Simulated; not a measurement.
A periodic model of amorphous Ta16O46H2 on rock-salt TaN (001): The frame is taken from a snapshot of dynamics held at 1170 K (mean kinetic temperature of the stretch 1116 K), run with the CHGNet potential and a short-range wall. O and N atoms were pushed apart under 1.9 Å during the dynamics, to hinder bonds among them. The film was packed at a set density and make-up, and crystal atoms are held in the hot stages. The stretch lasted under a few ps.

```
CELL_PARAMETERS angstrom
      8.83435     0.00000     0.00000
      0.00000     8.83435     0.00000
      0.00000     0.00000    19.65613
ATOMIC_POSITIONS crystal
  N  0.27146 0.24348 0.02618
  N  0.99838 0.95282 0.01568
  N  0.24322 0.74095 0.01201
  N  0.03078 0.47880 0.01619
  N  0.76963 0.23268 0.01826
  N  0.51155 0.97276 0.01636
  N  0.73451 0.74950 0.02894
  N  0.46146 0.47392 0.02397
  N  0.25000 0.00000 0.12762
  N  0.00000 0.25000 0.12762
  N  0.25000 0.50000 0.12762
  N  0.00000 0.75000 0.12762
  N  0.75000 0.00000 0.12762
  N  0.50000 0.25000 0.12762
  N  0.75000 0.50000 0.12762
  N  0.50000 0.75000 0.12762
  N  0.25000 0.25000 0.23999
  N  0.00000 0.00000 0.23999
  N  0.25000 0.75000 0.23999
  N  0.00000 0.50000 0.23999
  N  0.75000 0.25000 0.23999
  N  0.50000 0.00000 0.23999
  N  0.75000 0.75000 0.23999
  N  0.50000 0.50000 0.23999
  N  0.31416 0.03620 0.35359
  N  0.01475 0.28219 0.33827
  N  0.25210 0.50520 0.36992
  N  0.03826 0.77854 0.34981
  N  0.75888 0.04803 0.35348
  N  0.51653 0.27220 0.37717
  N  0.76610 0.55489 0.34340
  N  0.52778 0.79905 0.35221
  Ta 0.01822 0.23268 0.01929
  Ta 0.27507 0.98018 0.02734
  Ta 0.01793 0.73563 0.00119
  Ta 0.25466 0.50218 0.99090
  Ta 0.50960 0.22953 0.01681
  Ta 0.76901 0.98490 0.00960
  Ta 0.50602 0.72844 0.01539
  Ta 0.77389 0.50346 0.01683
  Ta 0.00000 0.00000 0.12762
  Ta 0.25000 0.25000 0.12762
  Ta 0.00000 0.50000 0.12762
  Ta 0.25000 0.75000 0.12762
  Ta 0.50000 0.00000 0.12762
  Ta 0.75000 0.25000 0.12762
  Ta 0.50000 0.50000 0.12762
  Ta 0.75000 0.75000 0.12762
  Ta 0.00000 0.25000 0.23999
  Ta 0.25000 0.00000 0.23999
  Ta 0.00000 0.75000 0.23999
  Ta 0.25000 0.50000 0.23999
  Ta 0.50000 0.25000 0.23999
  Ta 0.75000 0.00000 0.23999
  Ta 0.50000 0.75000 0.23999
  Ta 0.75000 0.50000 0.23999
  Ta 0.04738 0.04077 0.36332
  Ta 0.25306 0.26608 0.35850
  Ta 0.02542 0.50931 0.38644
  Ta 0.29535 0.77046 0.34845
  Ta 0.54113 0.02376 0.37667
  Ta 0.74617 0.31507 0.34295
  Ta 0.49085 0.52160 0.35106
  Ta 0.80646 0.76610 0.37411
  Ta 0.24849 0.90223 0.53187
  Ta 0.71487 0.23614 0.73504
  Ta 0.63447 0.98390 0.83529
  Ta 0.05417 0.58684 0.57402
  Ta 0.42334 0.28791 0.83767
  Ta 0.83722 0.56937 0.84195
  Ta 0.97063 0.19671 0.46324
  Ta 0.81463 0.79827 0.68048
  Ta 0.46384 0.61260 0.65316
  Ta 0.32966 0.26850 0.62046
  Ta 0.56543 0.74533 0.51077
  Ta 0.64471 0.09265 0.55655
  Ta 0.44356 0.70604 0.82704
  Ta 0.12958 0.80704 0.74957
  Ta 0.00037 0.17049 0.63565
  Ta 0.01772 0.18918 0.82791
  O  0.52943 0.15495 0.77772
  O  0.15007 0.30165 0.44670
  O  0.77821 0.18330 0.83762
  O  0.85705 0.62690 0.62111
  O  0.46131 0.40100 0.66208
  O  0.70537 0.42935 0.77480
  O  0.41003 0.80676 0.59054
  O  0.45335 0.26614 0.52860
  O  0.30599 0.76781 0.46100
  O  0.47971 0.10150 0.63625
  O  0.17354 0.07005 0.59089
  O  0.23713 0.18188 0.81295
  O  0.74768 0.21772 0.63884
  O  0.63938 0.66051 0.69293
  O  0.72488 0.97084 0.74886
  O  0.93090 0.69935 0.76251
  O  0.58138 0.58001 0.57455
  O  0.02117 0.32339 0.57104
  O  0.48709 0.97092 0.50363
  O  0.02953 0.15027 0.91658
  O  0.03677 0.99414 0.78608
  O  0.71652 0.48308 0.90792
  O  0.65214 0.73559 0.82046
  O  0.72675 0.92309 0.91319
  O  0.29248 0.38655 0.91050
  O  0.97347 0.93234 0.66978
  O  0.69316 0.89298 0.58941
  O  0.08130 0.00185 0.45866
  O  0.18525 0.28400 0.68387
  O  0.40977 0.48787 0.79726
  O  0.06936 0.80426 0.57347
  O  0.96797 0.69524 0.89999
  O  0.35924 0.77210 0.72668
  O  0.03578 0.59499 0.48021
  O  0.25905 0.51607 0.57084
  O  0.42606 0.93457 0.83766
  O  0.19729 0.72920 0.82923
  O  0.42113 0.69051 0.92437
  O  0.50897 0.22441 0.92326
  O  0.83209 0.35671 0.44299
  O  0.92944 0.23262 0.72897
  O  0.53247 0.53909 0.45011
  O  0.15457 0.61795 0.68310
  O  0.87386 0.07620 0.55147
  O  0.98158 0.41108 0.83625
  O  0.76382 0.76423 0.47106
  H  0.17984 0.49692 0.67972
  H  0.48280 0.36721 0.50030
```

The numbers are results of PBE, scalar-relativistic without spin-orbit coupling (plane waves to 420 eV, PAW), not measurements. Sampling: a 2×2×1 Γ-centred mesh; Fermi-Dirac width 0.1 eV; no spin polarisation.

**Question.** What static pressure (without the ions' kinetic part) does the frame have on this sampling and cutoff?

**Answer.** -0.59 GPa

**Question.** Give the DFT forces beside those of the CHGNet potential, and the mean absolute difference of the components.

**Answer.** 
```
atom     Fx     Fy     Fz  Fx CHGNet  Fy CHGNet  Fz CHGNet
----  -----  -----  -----  ---------  ---------  ---------
N1    -0.77  -0.40  -1.33      -0.91      -0.55      -0.14
N2     0.76   2.33   0.21       0.41       1.58       0.65
N3     0.18  -0.14   0.48      -0.14       0.18       1.19
N4    -1.31  -0.22  -0.15      -1.11      -0.10       0.25
N5    -0.37   0.45  -0.73       0.12       0.20       0.35
N6     0.06   0.63  -0.61      -0.14       0.36       0.26
N7     1.24  -0.89  -3.72       1.19      -0.67      -1.48
N8     2.69   0.47   0.28       1.96       0.46       0.68
N9    -0.34   0.17   1.69      -0.14      -0.10       1.00
N10    0.09   0.19   0.13       0.09      -0.02      -0.26
N11    0.06  -0.24  -0.01      -0.11       0.11       0.08
N12    0.09  -0.09  -1.08       0.19      -0.17      -0.31
N13    0.19  -0.07  -0.59       0.10      -0.01      -0.29
N14    0.13   0.03   1.05       0.22       0.05       0.51
N15   -0.11  -0.17  -0.47       0.09      -0.15      -0.47
N16    0.25  -0.15   0.08      -0.16      -0.22       0.18
N17    0.26   0.27   1.18       0.20       0.09       0.43
N18   -0.14   0.21   0.89      -0.05       0.04       0.51
N19   -0.16   0.06  -0.25      -0.07       0.05       0.15
N20   -0.05   0.49   0.33       0.26       0.40      -0.23
N21    0.12  -0.29  -0.31       0.07      -0.10      -0.16
N22    0.17   0.09   0.31       0.39       0.24       0.02
N23    0.24   0.62   1.06       0.17       0.47       0.43
N24   -0.04   0.41  -0.63       0.01       0.06      -0.18
N25   -1.87  -1.76  -0.13      -1.36      -0.94      -0.47
N26   -1.48   0.84   1.49      -1.00       0.11       1.14
N27    0.08   2.11  -1.83       0.24       1.42      -1.54
N28   -1.22  -1.08   0.55      -0.65      -0.43       0.19
N29    1.19  -1.21  -0.77       0.79      -0.61      -0.57
N30   -0.26  -0.10  -2.09       0.24       0.01      -1.72
N31    0.47  -0.80   0.96       0.29      -0.16       0.68
N32    0.85  -1.41   0.20       0.73      -0.82      -0.30
Ta33  -0.55  -0.96  -1.09      -0.19      -0.54      -1.05
Ta34  -0.98   0.05  -1.82      -0.48       0.24      -1.17
Ta35  -1.70  -2.51  -1.58      -1.09      -1.39      -1.17
Ta36   0.58  -1.74  -2.92       0.13      -1.32      -1.79
Ta37   0.35  -0.55   2.16       0.18       0.14       1.04
Ta38  -1.76   0.62   0.51      -0.65       0.55      -0.22
Ta39  -1.82   0.30   0.89      -0.78      -0.21      -0.13
Ta40  -0.47  -1.42  -0.46      -0.10      -0.55      -0.77
Ta41  -0.10  -0.12  -0.17      -0.08      -0.11      -0.13
Ta42  -0.21   0.28   0.98      -0.09       0.23       0.38
Ta43  -0.08   0.07  -0.82       0.10       0.18       0.01
Ta44  -0.27  -0.30  -0.11      -0.09      -0.42       0.06
Ta45   0.61  -0.04  -0.41       0.29       0.04       0.34
Ta46   0.64   0.04  -0.11      -0.03       0.01      -0.31
Ta47   0.14  -0.09   0.35      -0.10      -0.03       0.01
Ta48   0.75  -0.01   2.61       0.34      -0.08       1.33
Ta49   0.38  -0.38  -2.06       0.01      -0.07      -1.19
Ta50   0.69   0.58   1.17       0.31       0.21       0.33
Ta51  -0.10   0.06   0.11      -0.06      -0.06       0.27
Ta52  -0.06   0.28   1.37      -0.20       0.10       0.36
Ta53   0.34   0.21   0.79      -0.02      -0.06       0.43
Ta54   0.25  -0.14   0.80      -0.05      -0.12       0.38
Ta55   0.75   0.41   0.71       0.29       0.36      -0.01
Ta56   0.19   1.39  -0.95       0.17       0.59      -0.54
Ta57  -1.05  -3.69  -5.37      -0.44      -1.56      -2.50
Ta58   1.83  -0.26  -1.98       1.43      -0.02      -0.59
Ta59   0.29   0.91   1.23      -0.04      -0.02       0.32
Ta60  -2.20  -0.14   1.46      -0.94      -0.09       0.97
Ta61   0.20   1.77   1.86      -0.28       0.74       0.44
Ta62  -0.22  -2.06   3.09      -0.41      -1.10       1.49
Ta63   1.40  -0.04   2.47       0.47      -0.31       2.38
Ta64  -0.71   0.30  -0.96      -0.12       0.51      -0.89
Ta65  -1.17  -1.29   0.36      -0.73      -1.23       1.34
Ta66  -0.72   1.39   1.66      -0.59       1.55       1.68
Ta67   0.86   1.03  -1.02       0.17       0.75      -0.85
Ta68   0.46   0.12   0.14       0.26       0.60       0.49
Ta69  -4.92   2.08   1.05      -4.01       1.33       0.43
Ta70   1.49  -0.87   0.30       1.33      -1.13       0.02
Ta71  -1.73   0.73   4.34      -2.18       0.80       3.26
Ta72  -1.30  -1.38  -0.77      -0.96      -1.33      -0.88
Ta73  -2.89   2.70  -0.70      -2.69       2.57      -0.28
Ta74   4.06  -2.48  -4.39       3.94      -2.42      -3.86
Ta75  -1.18  -2.93  -0.56      -0.82      -1.91       0.02
Ta76  -0.48   0.29   2.53      -1.30       0.59       2.62
Ta77  -3.92  -0.58  -0.57      -3.78      -0.46      -0.57
Ta78   1.24  -0.79   1.84       0.94      -0.50       1.26
Ta79  -2.14  -0.58  -0.43      -1.88      -1.06       0.17
Ta80   0.14   0.60  -0.43       0.16       0.55      -1.27
O81   -0.20   0.62  -0.65      -0.43       0.47      -0.40
O82    1.34   1.66   1.82       1.21       1.18       0.98
O83   -0.27  -1.74  -0.90      -0.45      -1.73      -0.72
O84    1.57   0.58   0.39       1.50       0.28       0.23
O85    0.88  -0.16   1.75       0.84      -0.04       1.52
O86    0.35  -0.58  -1.21       0.25      -0.25      -1.09
O87   -1.11  -1.44   0.07      -1.28      -1.17      -0.27
O88    1.37   1.82  -0.93       1.25       1.40      -0.92
O89    0.42   0.50  -0.67       0.28       0.19      -0.68
O90   -1.14   1.75  -1.08      -0.56       1.60      -1.39
O91    1.39   1.29   0.17       1.32       1.19       0.12
O92    2.34   2.00   0.61       2.04       2.03       0.61
O93    0.17  -0.14  -1.25       0.19      -0.10      -1.12
O94   -0.41   0.73   1.57      -0.49       0.91       1.69
O95    0.80  -1.00  -2.31       0.72      -0.69      -2.24
O96   -0.85   1.06  -1.70      -1.08       0.94      -1.66
O97    0.14   1.15  -1.20       0.05       0.87      -1.54
O98   -0.28   1.42   0.24      -0.41       1.29      -0.51
O99    0.51   0.30  -2.00       0.53       0.44      -1.65
O100   0.09   0.60   3.21       0.03       0.05       3.80
O101   1.11  -1.99   0.09       0.80      -2.09       0.04
O102   0.21   0.66   2.18      -0.15       0.52       2.52
O103   0.46   0.31   0.42       0.78       0.07       0.44
O104   1.31   0.58   2.56       1.12       0.05       2.50
O105  -0.99   2.21   0.69      -0.89       1.35       0.52
O106   0.59   1.19  -0.47       0.66       1.51      -0.13
O107  -0.49  -1.04   0.72      -0.39      -1.15       0.81
O108   1.91  -1.62   1.98       1.49      -1.86       1.01
O109  -2.39  -0.05   1.18      -2.50       0.06       1.10
O110   0.69   0.44   0.58       0.49       0.36       0.46
O111   2.80  -0.60  -1.49       2.47      -0.77      -1.80
O112  -0.77   0.02   2.29      -1.13      -0.27       1.64
O113   0.65  -0.19   0.25       1.15      -0.31       0.31
O114  -0.78  -1.30  -1.81      -0.66      -0.87      -1.62
O115   0.39  -1.13   1.50       0.62      -1.02       1.21
O116   0.77  -1.14   0.75       0.62      -0.99       0.63
O117   0.29   0.33  -0.33       0.83       0.20      -0.37
O118   1.12  -0.58  -2.08       0.82      -0.53      -1.24
O119   0.64  -0.90  -3.52       0.90      -0.78      -1.65
O120  -0.20   0.24  -0.42      -0.11       0.22      -0.81
O121   1.25  -0.10  -0.61       1.49      -0.12      -0.82
O122  -0.11   2.28   0.33      -0.05       1.63      -0.70
O123   0.04  -3.31  -1.50       0.01      -3.01      -1.21
O124   0.36   1.89  -1.71       0.66       1.46      -1.66
O125  -0.02   0.63  -0.28      -0.02       0.85      -0.21
O126  -0.28   0.36  -0.96      -0.52       0.25      -0.34
H127  -0.92   2.94   1.31      -0.79       2.79       1.16
H128  -0.70  -1.79   1.09      -0.47      -1.76       1.23
```
(forces in eV/Å)
Mean absolute difference 0.350 eV/Å against an r.m.s. DFT component of 1.30 eV/Å.
